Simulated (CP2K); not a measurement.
# How far to go with shifted k-point meshes: AlN (R3m, 2 atoms in the cell)

```xyz
2
Lattice="3.1126 0.0000 0.0000 1.5563 2.6956 0.0000 1.5563 0.8985 2.5414" Properties=species:S:1:pos:R:3 pbc="T T T"
Al     0.0408     0.0236     0.0167
N      1.5563     0.8985     0.6354
```

Method of the run: CP2K with PBEsol, GPW, DZVP-MOLOPT-SR-GTH basis, GTH-PBE potentials (GTH_POTENTIALS).

Base settings: CUTOFF = 400 Ry; REL_CUTOFF = 60 Ry; SMEAR/METHOD = FERMI_DIRAC; ELECTRONIC_TEMPERATURE = 580.23 K; KPOINTS/SCHEME = MONKHORST-PACK 4 4 4; GAMMA_CENTERED = T; XC_FUNCTIONAL = PBE:PBESOL; Al/BASIS_SET = DZVP-MOLOPT-SR-GTH-q3; Al/POTENTIAL = GTH-PBE-q3; N/BASIS_SET = DZVP-MOLOPT-SR-GTH-q5.

In this ladder: GAMMA_CENTERED = default.

Shifted meshes do not hold Γ, so a gap read on them misses any band edge there.

Only quantities that move along the ladder and can be compared are tabulated.

The starting cell has typed, rounded lattice constants, without a prior relaxation at this level. Its lattice was rescaled by up to half a per cent. One atom was moved a little off its site on purpose. Values carry the incompleteness of an atom-centred basis. The potentials were made for another functional than the one used.

```csv
KPOINTS/SCHEME,free energy less the last step's (meV/atom),pressure (GPa),largest difference of a force vector from the last step's (eV/Å),gap on the mesh (eV)
MONKHORST-PACK 2 2 2,38.67,0.26,0.507,5.939
MACDONALD 3 3 3 0.1666666667 0.1666666667 0.1666666667,4.31,-0.36,0.135,4.584
MONKHORST-PACK 4 4 4,0.94,-0.45,0.036,4.021
MACDONALD 5 5 5 0.1 0.1 0.1,0.26,-0.46,0.011,3.702
MONKHORST-PACK 6 6 6,0.08,-0.47,0.003,3.532
MACDONALD 7 7 7 0.07142857143 0.07142857143 0.07142857143,0.02,-0.47,0.001,3.413
MONKHORST-PACK 8 8 8,0.01,-0.47,0.000,3.342
MACDONALD 9 9 9 0.05555555556 0.05555555556 0.05555555556,0.00,-0.47,0.000,3.285
MONKHORST-PACK 10 10 10,0.00,-0.47,0.000,3.249
MACDONALD 11 11 11 0.04545454545 0.04545454545 0.04545454545,0.00,-0.47,0.000,3.218
MONKHORST-PACK 12 12 12,0.00,-0.47,0.000,3.198
MONKHORST-PACK 14 14 14,0.00,-0.47,0.000,3.166
MACDONALD 15 15 15 0.03333333333 0.03333333333 0.03333333333,0.00,-0.47,0.000,3.153
MACDONALD 17 17 17 0.02941176471 0.02941176471 0.02941176471,0.00,-0.47,0.000,3.136
```

Coarsest KPOINTS/SCHEME that holds the forces within 0.02 eV/Å of the last step, with all finer ones: MACDONALD 5 5 5 0.1 0.1 0.1; the step before is off by 0.036 eV/Å.

Coarsest KPOINTS/SCHEME that holds the pressure within 0.2 GPa of the last step, with all finer ones: MACDONALD 3 3 3 0.1666666667 0.1666666667 0.1666666667; the step before is off by 0.73 GPa.
